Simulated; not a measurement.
Consider a (001) superlattice of 2 unit cells of SrZrO3 and 4 of SrSnO3 (both in the cubic perovskite type), in-plane lattice that of SrZrO3; the cell holds Sr6O18Zr2Sn4 (SrZrO3 and SrSnO3 held in this type, which need not be the stable form; untilted and non-polar, as the cell's symmetry holds it, where a distortion can lie lower).

Level of theory: PBE (plane waves to 420 eV, PAW). Scalar-relativistic, without spin–orbit coupling. Its k-point mesh 6×6×1, Fermi–Dirac width 0.01 eV.

Predict its period and gap.


- period: 24.61 Å
- in-plane lattice vector: 4.172 Å
- strain of bulk SrSnO3 held on this lattice, in plane and along the normal: +1.59 %, then -0.82 %
- PBE gap of the superlattice over the mesh and listed points off it: 1.10 eV
